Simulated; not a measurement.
Effect of isotropic strain +0.84 % on HgSe

Start from HgSe in the zinc blende structure (space group F-43m, No. 216; a = 6.133 Å).

One thing is altered: an isotropic linear strain of +0.84 %, atoms relaxed at fixed cell.

Computed with Kohn–Sham DFT with the PBEsol functional, run with PAW and 420 eV plane waves, without spin-orbit coupling, earlier PAW set. k-mesh 9×9×9 (Γ-centred); smearing 0.05 eV (Fermi–Dirac).

Volume per atom: 29.57 Å³ (base 28.84 Å³)
Shortest interatomic distance: 2.678 Å (base 2.656 Å)
Energy relative to the base (free energy F): +2.9 meV/atom
Pressure: -1.2 GPa (base 0.0 GPa)
Band gap: zero (base zero)

A case with no gap was solved on a k-mesh chosen for an insulator, which is coarse for it. With Hg present, leaving out spin-orbit coupling can change the band edges. Whether these cells are dynamically stable was not tested. The final runs are not spin-polarised. The zero gap is a property of zinc blende HgSe, a semimetal with inverted bands: the Hg s-like level at Γ lies below the p-like levels, which touch at the Fermi level.
